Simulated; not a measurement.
A 32-atom cell of Zn(S,Se) started in the zinc blende structure, site fractions S 0.500, Se 0.500, short-range order -0.08 in the first shell of the mixed sites (0 is random, a negative value favours unlike neighbours), space group P1 at the end. The mixed sublattice has 16 sites.

The mixing enthalpy is taken against the end members in the zinc blende type, relaxed in the same cell and mesh.

Calculation: PBE (plane waves to 420 eV, PAW). Scalar-relativistic, without spin–orbit coupling; PBE gaps are too small against experiment. Its k-point mesh 3×3×3, Fermi–Dirac width 0.01 eV.

```json
[
 {"cell": "ZnS", "energy at zero smearing (eV)": "-67563.749", "PBE gap (eV)": "2.009"},
 {"cell": "ZnSe", "energy at zero smearing (eV)": "-140632.587", "PBE gap (eV)": "1.151"},
 {"cell": "Zn2SSe", "energy at zero smearing (eV)": "-104097.909", "PBE gap (eV)": "1.486"}
]
```

**Question.** Work out the mixing enthalpy per mixed site and the interaction parameter Ω of a regular solution, and the gap bowing b.

**Answer.** With x = 8/16 of the second end member, ΔH = [-104097.909 − 8/16 × (-67563.749) − 8/16 × (-140632.587)] / 16 = 16 meV against the separate end members. Ω = ΔH / x(1 − x) = 65 meV, which puts the top of the miscibility gap of this model at Ω / 2k = 380 K. b = [0.500 × 2.009 + 0.500 × 1.151 − 1.486] / x(1 − x) = 0.4 eV, from this one cell.
